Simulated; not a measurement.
A structure of (NaI)7/(KBr)7 rock salt (110) superlattice on KBr off equilibrium:

```xyz
28
Lattice="4.7394 0.0000 0.0000 0.0000 6.7025 0.0000 0.0000 0.0000 32.4603" Properties=species:S:1:pos:R:3 pbc="T T T"
Na     0.0000     0.0000     0.0000
I      0.0000     3.3513     0.0000
Na     2.3697     3.3513     2.2675
I      2.3697     0.0000     2.2675
Na     0.0000     0.0000     4.5350
I      0.0000     3.3513     4.5350
Na     2.3697     3.3513     6.8025
I      2.3697     0.0000     6.8025
Na     0.0000     0.0000     9.0699
I      0.0000     3.3513     9.0699
Na     2.3697     3.3513    11.3374
I      2.3697     0.0000    11.3374
Na     0.0000     0.0000    13.6049
I      0.0000     3.3513    13.6049
K      2.3697     3.3513    15.9235
Br     2.3697     0.0000    15.9235
K      0.0000     0.0000    18.2932
Br     0.0000     3.3513    18.2932
K      2.3697     3.3513    20.6629
Br     2.3697     0.0000    20.6629
K      0.0000     0.0000    23.0326
Br     0.0000     3.3513    23.0326
K      2.3697     3.3513    25.4023
Br     2.3697     0.0000    25.4023
K      0.0000     0.0000    27.7720
Br     0.0000     3.3513    27.7720
K      2.3697     3.3513    30.1417
Br     2.3697     0.0000    30.1417
```

The numbers are results of PBE (plane waves to 420 eV, PAW), not measurements. Scalar-relativistic, without spin–orbit coupling. Its k-point mesh 5×4×1, Fermi–Dirac width 0.01 eV.

### Question
What forces act on the atoms (eV/Å, in the order given), and what is the pressure?

### Answer
| atom | Fx | Fy | Fz |
|---|---|---|---|
| Na1 | 0.000 | 0.000 | -0.177 |
| I2 | 0.000 | 0.000 | 0.406 |
| Na3 | 0.000 | 0.000 | -0.010 |
| I4 | 0.000 | 0.000 | -0.031 |
| Na5 | 0.000 | 0.000 | 0.002 |
| I6 | 0.000 | 0.000 | 0.004 |
| Na7 | 0.000 | 0.000 | 0.000 |
| I8 | 0.000 | 0.000 | 0.000 |
| Na9 | 0.000 | 0.000 | -0.002 |
| I10 | 0.000 | 0.000 | -0.004 |
| Na11 | 0.000 | 0.000 | 0.010 |
| I12 | 0.000 | 0.000 | 0.031 |
| Na13 | 0.000 | 0.000 | 0.177 |
| I14 | 0.000 | 0.000 | -0.406 |
| K15 | 0.000 | 0.000 | 0.397 |
| Br16 | 0.000 | 0.000 | -0.219 |
| K17 | 0.000 | 0.000 | -0.002 |
| Br18 | 0.000 | 0.000 | 0.009 |
| K19 | 0.000 | 0.000 | -0.001 |
| Br20 | 0.000 | 0.000 | -0.001 |
| K21 | 0.000 | 0.000 | 0.000 |
| Br22 | 0.000 | 0.000 | 0.000 |
| K23 | 0.000 | 0.000 | 0.001 |
| Br24 | 0.000 | 0.000 | 0.001 |
| K25 | 0.000 | 0.000 | 0.002 |
| Br26 | 0.000 | 0.000 | -0.009 |
| K27 | 0.000 | 0.000 | -0.397 |
| Br28 | 0.000 | 0.000 | 0.219 |

Pressure: -0.14 GPa.
